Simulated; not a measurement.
Consider a periodic stack without vacuum, fcc Al (0 0 1) on wurtzite ZnO (0 0 1) (film strained to the substrate, faces as cut): substrate slab Zn30O30, film Al36, surface cells [[-3, -1], [-1, -2]] and [[2, 3], [-2, 0]], film strained by -4.4 and -0.6 %, faces Zn/O and Al/Al as cut (like faces can put a slab off its formula). Its start:

```
CELL_PARAMETERS angstrom
      8.67671     0.00000     0.00603
      1.85929     5.36732     0.00207
     -1.11540    -0.35354    29.45724
ATOMIC_POSITIONS crystal
  Zn 0.63941 0.51652 0.03361
  Zn 0.25603 0.70726 0.03559
  Zn 0.35146 0.15982 0.03549
  Zn 0.96806 0.35321 0.03364
  Zn 0.80720 0.94017 0.03898
  Zn 0.81465 0.27813 0.12731
  Zn 0.41740 0.47222 0.12636
  Zn 0.61134 0.87527 0.12583
  Zn 0.21210 0.07486 0.12619
  Zn 0.01804 0.67190 0.12582
  O  0.61368 0.53952 0.10519
  O  0.21567 0.73786 0.10514
  O  0.40922 0.14134 0.10527
  O  0.01078 0.34088 0.10520
  O  0.81251 0.94039 0.10649
  O  0.82217 0.27841 0.19563
  O  0.42263 0.47829 0.19511
  O  0.62196 0.87819 0.19471
  O  0.22181 0.07818 0.19495
  O  0.02268 0.67823 0.19469
  Zn 0.62450 0.54732 0.21725
  Zn 0.22468 0.74628 0.21695
  Zn 0.42461 0.14601 0.21670
  Zn 0.02504 0.34701 0.21699
  Zn 0.82471 0.94504 0.21679
  Zn 0.83493 0.28324 0.30703
  Zn 0.43421 0.48299 0.30693
  Zn 0.63373 0.88460 0.30711
  Zn 0.23452 0.08449 0.30695
  Zn 0.03406 0.68349 0.30704
  O  0.63211 0.54912 0.28563
  O  0.23173 0.74927 0.28540
  O  0.43192 0.14895 0.28506
  O  0.03198 0.34918 0.28529
  O  0.83164 0.94884 0.28531
  O  0.84272 0.28647 0.37572
  O  0.44147 0.48519 0.37552
  O  0.63960 0.88828 0.37575
  O  0.24161 0.08959 0.37548
  O  0.04093 0.68585 0.37559
  Zn 0.64379 0.55415 0.39619
  Zn 0.24358 0.75687 0.39591
  Zn 0.44301 0.15558 0.39792
  Zn 0.04467 0.35441 0.39759
  Zn 0.84300 0.95435 0.39626
  Zn 0.85248 0.29062 0.48418
  Zn 0.45159 0.49764 0.48474
  Zn 0.65341 0.89012 0.48479
  Zn 0.25289 0.09554 0.48811
  Zn 0.05410 0.69609 0.48464
  O  0.65287 0.55701 0.46519
  O  0.25060 0.76425 0.46412
  O  0.45177 0.15847 0.46762
  O  0.04990 0.35943 0.46725
  O  0.84860 0.95949 0.46524
  O  0.81786 0.27148 0.55995
  O  0.45680 0.57055 0.55222
  O  0.70467 0.82757 0.55837
  O  0.25711 0.06606 0.55669
  O  0.06318 0.76319 0.55223
  Al 0.09966 0.49383 0.68847
  Al 0.42982 0.81642 0.68226
  Al 0.10504 0.97619 0.68211
  Al 0.43519 0.32842 0.68887
  Al 0.76253 0.64054 0.68264
  Al 0.77280 0.13865 0.68383
  Al 0.26245 0.75809 0.57590
  Al 0.58827 0.99605 0.61997
  Al 0.26078 0.22400 0.61150
  Al 0.64900 0.55195 0.58067
  Al 0.87749 0.93191 0.58120
  Al 0.93661 0.31320 0.61942
  Al 0.11592 0.50020 0.82670
  Al 0.44812 0.83613 0.82775
  Al 0.11355 0.00077 0.82758
  Al 0.44767 0.33097 0.82700
  Al 0.78318 0.67210 0.82740
  Al 0.77982 0.16688 0.82663
  Al 0.27545 0.66148 0.75805
  Al 0.60540 0.98955 0.75502
  Al 0.27322 0.15076 0.75446
  Al 0.61188 0.49428 0.75490
  Al 0.93737 0.82884 0.75436
  Al 0.94237 0.32189 0.75550
  Al 0.12844 0.50881 0.97130
  Al 0.46431 0.84005 0.97136
  Al 0.12884 0.02127 0.97172
  Al 0.46450 0.35273 0.97162
  Al 0.79555 0.67762 0.96755
  Al 0.79618 0.18533 0.96664
  Al 0.28976 0.67435 0.90018
  Al 0.61843 0.01116 0.90048
  Al 0.28647 0.17622 0.89984
  Al 0.62020 0.50909 0.89660
  Al 0.95899 0.84049 0.90007
  Al 0.95483 0.34249 0.89699
```

The start was prepared with a machine-learned potential, and the result is one local minimum, with the in-plane cell held and forces under 0.04 eV/Å; the film can end far from its bulk form.

These are PBE (plane waves to 420 eV, PAW) values and carry that method's errors. No spin–orbit coupling; the runs are not spin-polarised; PBE gaps are too small against experiment. Its k-point mesh 3×5×1, Fermi–Dirac width 0.05 eV.

Predict the relaxed interface.


- period = 28.96 Å
- gaps between the outermost planes at the two interfaces = 0.52 and 1.88 Å
- Al–Zn contacts across the interfaces within 1.22 times the sum of covalent radii = 15, mean 2.69 Å
- Al–O contacts across the interfaces within 1.22 times the sum of covalent radii = 12, mean 1.89 Å
